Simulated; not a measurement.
Start of a relaxation of a free linear chain of Bi atoms:

```
CELL_PARAMETERS angstrom
     11.00000     0.00000     0.00000
      0.00000    11.00000     0.00000
      0.00000     0.00000     5.80000
ATOMIC_POSITIONS crystal
  Bi 0.50000 0.50000 0.00000
  Bi 0.50000 0.50000 0.50000
```

The numbers are results of PBE (plane waves to 420 eV, PAW), not measurements. Mesh 1×1×52. No spin polarisation, so a magnetic state wasn't tested. It repeats along c; a and b span vacuum. A hypothetical model. Values not marked SOC lack spin–orbit coupling. Fermi–Dirac width 0.02 eV. The period is free, but the symmetry of the start keeps the chain straight and evenly spaced, so zigzag or paired chains weren't tested.

Task: What does it relax into, and how much energy is released?

Result: The free energy falls by 0.003 eV a period.

```
CELL_PARAMETERS angstrom
     11.00000     0.00000     0.00000
      0.00000    11.00000     0.00000
      0.00000     0.00000     5.75682
ATOMIC_POSITIONS crystal
  Bi 0.50000 0.50000 0.00000
  Bi 0.50000 0.50000 0.50000
```
